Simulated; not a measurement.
**Ag: alloy series**

Take Ag in the fcc (Cu type) structure (space group Fm-3m, No. 225) as the base.

```
CELL_PARAMETERS angstrom
      0.00000     2.02719     2.02719
      2.02719     0.00000     2.02719
      2.02719     2.02719     0.00000
ATOMIC_POSITIONS crystal
  Ag 0.00000 0.00000 0.00000
```

The other end (x = 1) is Cu in the fcc (Cu type) structure (space group Fm-3m, No. 225): 11.32 Å³/atom, gap zero.

Cu replaces a fraction x of Ag; each row is one arrangement (x, atoms in the cell, starting space group or random), fully relaxed.

Computed with PBEsol (plane waves to 420 eV, PAW, without spin-orbit coupling).

Candidates:
(a) x(Cu) = 0.25, 4 atoms, Cmmm
(b) x(Cu) = 0.25, 4 atoms, P4/mmm
(c) x(Cu) = 0.75, 4 atoms, Pmmm
(d) x(Cu) = 0.75, 4 atoms, P4/mmm

Base values:

```
Property                            Value
-----------------------------  ----------
Shortest interatomic distance  5.418 bohr
```

Problem. Order them by shortest interatomic distance, lowest first.

Solution. (c) x(Cu) = 0.75, 4 atoms, Pmmm (4.661 bohr), (d) x(Cu) = 0.75, 4 atoms, P4/mmm (4.681 bohr), (b) x(Cu) = 0.25, 4 atoms, P4/mmm (5.036 bohr), (a) x(Cu) = 0.25, 4 atoms, Cmmm (5.271 bohr)

Each cell is one ordered arrangement of few atoms, which overstates ordering effects compared with a random alloy. Whether these cells are dynamically stable was not tested. All final runs are without spin polarisation.

The program is a first-principles code.
